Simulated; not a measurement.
## rock-salt YAs (0 0 1) on zinc-blende GaP (0 0 1) (film strained to the substrate, faces as cut)

A periodic stack without vacuum, rock-salt YAs (0 0 1) on zinc-blende GaP (0 0 1) (film strained to the substrate, faces as cut): substrate slab Ga5P6, film As4Y4, surface cells [[1, 0], [1, 1]] and [[1, 0], [1, 1]], film strained by -5.5 and -5.5 %, faces P/P and AsY/AsY as cut (like faces can put a slab off its formula).

The start was prepared with a machine-learned potential, and the result is one local minimum, with the in-plane cell held and forces under 0.04 eV/Å; the film can end far from its bulk form.

Levels used, each named beside its values: PBE (plane waves to 420 eV, PAW); r2SCAN (plane waves to 500 eV, PAW). Geometries and values that name no level are of the first. No spin–orbit coupling; the runs are not spin-polarised; PBE gaps are too small against experiment. Its k-point mesh 8×8×1, Fermi–Dirac width 0.05 eV.

| Item | Result |
|---|---|
| interface area | 15.2 Å² |
| period | 26.81 Å |
| gaps between the outermost planes at the two interfaces | 1.99 and 1.97 Å |
| P–Y contacts across the interfaces within 1.22 times the sum of covalent radii | 4, mean 2.89 Å |
| As–P contacts across the interfaces within 1.22 times the sum of covalent radii | 2, mean 2.47 Å |
| Ga–Y contacts across the interfaces within 1.22 times the sum of covalent radii | 1, mean 3.63 Å |
| hole barrier (PBE, at the middle of a substrate layer that carries a field) | 0.87 eV |
| electron barrier (PBE, at the middle of a substrate layer that carries a field) | 0.71 eV |
| hole barrier (r2SCAN on the PBE geometry, at the middle of a substrate layer that carries a field) | 1.05 eV |
| electron barrier (r2SCAN on the PBE geometry, at the middle of a substrate layer that carries a field) | 0.84 eV |
| slope of the mean potential energy in the substrate | -7.7 MV/cm × e |

```xyz
19
Lattice="3.8942 0.0000 0.0000 0.0000 3.8940 -0.0462 0.0000 -0.9717 26.8212" Properties=species:S:1:pos:R:3 pbc="T T T"
Ga     0.0000    -0.4198     5.1387
Ga     1.9471     1.4391     2.3536
Ga     0.0000    -0.3578    10.6458
Ga     1.9471     1.5541     7.8692
Ga     1.9471     1.5817    13.3845
P      0.0000     1.5149     3.7530
P      1.9471    -0.4702     0.9758
P      0.0000     1.5723     9.2634
P      1.9471    -0.4081     6.5333
P      0.0000     2.0590    14.7400
P      1.9471    -0.3723    12.0425
As     1.9471     3.3425    19.6334
As     0.0000     1.0505    16.8903
As     1.9471     3.7025    25.5105
As     0.0000     1.4274    22.7405
Y      0.0000     1.4039    19.8690
Y      1.9471     3.0233    16.7146
Y      0.0000     1.7657    25.7894
Y      1.9471     3.3535    22.6535
```
